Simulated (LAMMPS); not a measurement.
Melts of CdTe (zinc blende) with 25 % of Te sites Se cooled to 300 K at several rates.

Computed with classical MD, pair style sw, file CdTeZnSeHgS0.sw, run in LAMMPS.

```tsv
cooling rate (K/s)	energy above the crystal	state	density	coordination number of Cd by Te	rough cost
1e+12	0.203 eV/atom	glass	5.63 g/cm³ (one sample)	2.76 (counted to 3.54 Å)	60 core-minutes
1e+13	0.242 eV/atom	glass	5.63 g/cm³ (one sample)	2.79 (counted to 3.62 Å)	3 core-minutes
1e+14	0.289 eV/atom	glass	5.57 g/cm³ (one sample)	2.66 (counted to 3.54 Å)	6 core-minutes
```

Costs are rough and include melting and analysis. That the fastest quench cost more than the middle one is timing noise: faster cooling takes fewer steps.

Caution: real CdTe melts congruently only under the pressure of its own vapour and loses its more volatile element when open.
